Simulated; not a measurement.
# Pressure series in LiNbSe2

The reference is LiNbSe₂ (space group P6_3/mmc, No. 194; a cell from a computed database, its experimental status unchecked).

```yaml
crystal:
  lattice:
    - [3.52933, 0.00000, 0.00000]
    - [-1.76466, 3.05649, 0.00000]
    - [0.00000, 0.00000, 13.60843]
  atoms:
    - { symbol: Li, position: [0.00000, 0.00000, 0.00000] }
    - { symbol: Li, position: [0.00000, 0.00000, 0.50000] }
    - { symbol: Nb, position: [0.00000, 0.00000, 0.25000] }
    - { symbol: Nb, position: [0.00000, 0.00000, 0.75000] }
    - { symbol: Se, position: [0.33333, 0.66667, 0.12765] }
    - { symbol: Se, position: [0.66667, 0.33333, 0.87235] }
    - { symbol: Se, position: [0.66667, 0.33333, 0.62765] }
    - { symbol: Se, position: [0.33333, 0.66667, 0.37235] }
```

Cell and atoms are relaxed at each pressure.

Level of theory: PBE (PAW; 420 eV plane waves; no SOC).

```csv
P (GPa),V (Å³/atom)
-2.00,18.957
-1.00,18.639
3.00,17.611
7.01,16.835
15.01,15.692
30.00,14.276
50.01,13.051
75.01,12.009
100.02,11.249
```

Q: Fit a third-order Birch–Murnaghan equation of state.

A: Least squares on P(V) = (3B₀/2)[(V₀/V)^(7/3) − (V₀/V)^(5/3)]·[1 + (3/4)(B₀′ − 4)((V₀/V)^(2/3) − 1)] gives V₀ = 18.34 Å³/atom, B₀ = 69 GPa and B₀′ = 4.4.

Load acts through the strain it causes; cell and atoms are relaxed under it. No phonon test of stability was made. No other phases were tried under pressure.
